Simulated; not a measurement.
Point defect H_S in monolayer 1H WS2

These are PBE, PAW (plane waves to 420 eV) values and carry that method's errors. Details: 48-site cell; 3×3×1 Γ-centred k-points; start: the S site; no spin–orbit coupling; not converged in cell size.

Neighbours after relaxation, in Å: of the H atom: W 2.03, W 2.05, W 2.06, S 2.57.

Formation energies E_f are those of the neutral cell. Chemical conditions: S-rich (Δμ(S) = 0.00 eV, Δμ(H) = -0.15 eV, bounded by H2S molecule; only phases computed here count, gases as isolated molecules at 0 K). Reference phases: H: H2 molecule in a box, S: S8 molecule in a box.

```tsv
charge	moment (μB)	point group	largest move off a lattice site (Å)	E_f, S-rich (eV)
0	1.0	Cs	0.68	2.92
```

Point groups are those of the whole cell at tolerances of 0.03 and 0.1 Å ("near" where only the looser one holds); none is given for unsettled states.

All states together cost roughly 6 core-hours.
